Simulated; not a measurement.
Results of r²SCAN (plane waves, PAW) for PbI₂ (P6₃mc, No. 186).

Numerical settings: plane-wave cutoff 560 eV, 12×12×4 k mesh (along the axes of the cell as run), Fermi–Dirac smearing 0.01 eV, scalar-relativistic PAW data made under PBE.

Cell (relaxed at this level):

```cif
data_I4Pb2
_chemical_formula_sum 'Pb2 I4'
_space_group_name_H-M_alt 'P63mc'
_space_group_IT_number 186
_space_group_name_Hall 'P 6c -2c'
_cell_length_a 4.62715
_cell_length_b 4.62715
_cell_length_c 14.64262
_cell_angle_alpha 90.000
_cell_angle_beta 90.000
_cell_angle_gamma 120.000
loop_
_atom_site_label
_atom_site_type_symbol
_atom_site_symmetry_multiplicity
_atom_site_Wyckoff_symbol
_atom_site_fract_x
_atom_site_fract_y
_atom_site_fract_z
_atom_site_occupancy
Pb1 Pb 2 b 0.33333 0.66667 0.00002 1
I1 I 2 b 0.33333 0.66667 0.37282 1
I2 I 2 a 0.00000 0.00000 0.12715 1
```

Give the computed band gap.


- band gap = 2.78 eV (on the SCF k mesh)

Note: for a layered or molecular solid the relaxed cell lies over 5 % above the published volume, where the minimum can be shallow; the cell comes from a level without a dispersion term, which matters for the spacing of layers, chains or molecules; the volume lies 8 % above that of the published cell.

Spin–orbit coupling is not included; with these elements it can move the gap by several tenths of an eV or more.

The computed numbers hold no vibrational or temperature effects.

It cost about 29 core-minutes (a rough figure) of CPU time.

The program is a code for electronic structure.
